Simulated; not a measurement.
Several settings converged on a (001) slab of Ni(BMo)2 (cut from a parent of space group no. 71; 10 atoms in the cell)

```
CELL_PARAMETERS angstrom
      3.18799     0.00000     0.00000
      0.00000     4.55684     0.00000
      0.00000     0.00000    20.38381
ATOMIC_POSITIONS crystal
  Ni 0.00000 0.00000 0.58709
  B  0.50000 0.70283 0.58709
  B  0.50000 0.29717 0.58709
  Mo 0.00000 0.50000 0.65659
  Mo 0.00000 0.50000 0.51760
  Ni 0.50000 0.50000 0.41290
  B  0.00000 0.20283 0.41290
  B  0.00000 0.79717 0.41290
  Mo 0.50000 0.00000 0.48239
  Mo 0.50000 0.00000 0.34341
```

Base method: LDA (PW92), default PAW files made with PBE (plane waves).

Base settings: basis.ecutwfc = 30.9 Ry; kpoints.mp_grid.grid = 7 5 1; hamiltonian.xc = lda; hamiltonian.pseudopotentials = {kind: paw} (the program's default PAW files); scf.occupations.method = fermi_dirac; scf.occupations.width = 0.0073 Ry.

The count of work is k-points × plane waves × bands × iterations; it is no time. Core times come from one kind of shared machine, to one figure; runs under 30 s give none.

**The k-point mesh**

Only quantities that move along the ladder and can be compared are tabulated.

```csv
kpoints.mp_grid.grid,free energy less the last step's (meV/atom),largest difference of a force vector from the last step's (eV/Å),count of work / last,core time / last (rough)
2 2 1,72.07,1.106,0.031,–
3 2 1,2.95,0.560,0.026,–
4 3 1,-13.86,0.203,0.039,–
5 4 1,4.11,0.078,0.064,–
6 4 1,-4.00,0.196,0.078,–
7 5 1,1.95,0.076,0.078,–
8 5 1,1.23,0.052,0.088,–
9 6 1,-0.32,0.044,0.12,–
10 7 1,0.56,0.007,0.17,–
12 9 1,0.07,0.014,0.25,–
14 10 1,-0.08,0.005,0.34,0.3
16 12 1,-0.04,0.002,0.37,0.4
19 14 1,-0.01,0.001,0.57,0.6
23 16 1,0.00,0.001,0.77,0.8
27 19 1,0.00,0.000,1.0,1
```

Coarsest kpoints.mp_grid.grid that holds the forces within 0.01 eV/Å of the last step, with all finer ones: 14 10 1, at 0.34 of the last step's count of work and about 0.3 of the last step's time; the step before is off by 0.014 eV/Å.

Coarsest kpoints.mp_grid.grid that holds the free energy within 1 meV/atom of the last step, with all finer ones: 9 6 1, at 0.12 of the last step's count of work; the step before is off by 1.2 meV/atom.

**The depth of the slab**

Surface energy = (E_slab − N e_bulk)/2A, with e_bulk from the bulk crystal on its finest mesh (2197 k-points); errors per atom of slab and bulk, whose meshes differ, grow with N. The bulk cell stands at -12.5 GPa at this level, so the slab is strained in the plane.

The mesh stays at the base's, so the ladder's end is converged at best in this setting alone.

Only quantities that move along the ladder and can be compared are tabulated.

| atoms | unrelaxed surface energy (J/m²) | count of work / last |
|---|---|---|
| 10 | 4.871 | 0.10 |
| 20 | 4.896 | 0.33 |
| 30 | 4.904 | 0.57 |
| 40 | 4.912 | 1.0 |

State of the unrelaxed surface energy at the end of the ladder: still drifting one way, by 0.016 J/m² over the last two steps, so the last step is no safe reference.

On the base run: the starting cell comes from a database of computed structures (which also holds hypothetical and non-ambient phases and stackings), without a prior relaxation at this level. The slab is cut from that crystal, and its faces are unrelaxed. Its lattice was rescaled by up to half a per cent. Spin polarisation is off. In the base run, forces exceed 1 eV/Å.

Keys are those of the program.
